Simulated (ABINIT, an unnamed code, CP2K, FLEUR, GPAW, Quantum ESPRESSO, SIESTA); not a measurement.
# One structure in several programs: NaCuO2 (C2/m, 4 atoms in the cell)

Self-consistent single point.

```
NaCuO2
1.0
    3.15652    -1.36064     0.00000
    3.15652     1.36064     0.00000
   -3.04976     0.00000     5.18794
Na Cu O
1 1 2
Cartesian
 -1.52488   0.00000   2.59397
  0.00000   0.00000   0.00000
  2.89691   0.00000   1.18306
  0.36638   0.00000   4.00488
```

All programs got the same cell, k-point mesh and kind of occupations (in the unnamed code's words: kpoints.mp_grid.grid = 11 11 5; scf.occupations.method = fermi_dirac; scf.occupations.width = 0.01 eV); potentials, basis and cutoffs are each program's usual ones.

```
code                                                                                                                                      model  pressure (GPa)  largest force (eV/Å)  gap on the mesh (eV)  k-points           cutoff
----------------  -----------------------------------------------------------------------------------------------------------------------------  --------------  --------------------  --------------------  --------  ---------------
SIESTA            GGA PBEsol, numerical atomic orbitals TZP, PseudoDojo PBEsol standard norm-conserving potentials (rewritten from UPF to PSML)            1.22                 0.392                 0.325       303      grid 350 Ry
FLEUR                                                                           PBEsol, all-electron FLAPW (FLEUR), scalar-relativistic valence               –                     –                 0.423       168  Kmax 4.8 1/bohr
GPAW                                                                                      PBEsol, GPAW PAW datasets PBEsol (made by gpaw-setup)               –                 0.380                 0.490       168           950 eV
CP2K                                                                 PBEsol, GPW, DZVP-MOLOPT-SR-GTH basis, GTH-PBE potentials (GTH_POTENTIALS)            5.60                 0.498                 0.553       303      grid 950 Ry
Quantum ESPRESSO                                                                           PBEsol, SSSP 1.1.2 efficiency (PBE) pseudopotentials            2.79                 0.046                 0.591       168            55 Ry
ABINIT                                                                                       PBEsol, PAW (JTH v2.0 PBE PAW, files made for PBE)            2.90                 0.127                 0.482       168            60 Ry
unnamed                                                                                                         PBEsol, PAW files made with PBE            2.01                 0.038                 0.491       168           420 eV
```

A dash marks a value that a program does not give, or that is left out as unsure.

Gaps are read on the mesh.

The spread over the programs that give each value: pressure within 4.38 GPa; largest force within 0.460 eV/Å; gap on the mesh within 0.266 eV.

The starting cell comes from a database of computed structures (which also holds hypothetical and non-ambient phases and stackings), without a prior relaxation at this level. Its lattice was rescaled by a random factor within 2.5 % of one.

Q: Why do the programs differ, and what cannot be compared?

A: Differences of this kind can come from the potentials, where these differ, and from what each basis and cutoff leave unconverged. The valence holds different numbers of electrons (SIESTA 40, FLEUR 32, GPAW 30, CP2K 32, Quantum ESPRESSO 40, ABINIT 40, the unnamed code 40). The zero of total energies and Fermi levels follows the potentials and each program's conventions, so they are not compared here. SIESTA and CP2K use small atom-centred bases, whose incompleteness enters pressures, forces and empty levels differently from a plane-wave cutoff. FLEUR treats all electrons, but the usual bases taken here (sphere radii, linearisation, local orbitals, empty states) were not tested for convergence, so the values are no reference for the others. The unnamed code's pressure is given at a fixed set of plane waves, as the other plane-wave codes print theirs; with its correction for the finite basis it is 2.40 GPa (the shift of 0.38 GPa shows how far the cutoff is from converged). The pressure of GPAW is left out: its cutoff lies under the one at which its stress was checked. The pressure of CP2K (cutoff grid 950 Ry) stands apart; its basis, cutoff or potentials may be behind it, which these runs do not show. The programs reduce the same mesh by symmetry to different extents, which changes the work and not the result.

Keys are those of the unnamed code.
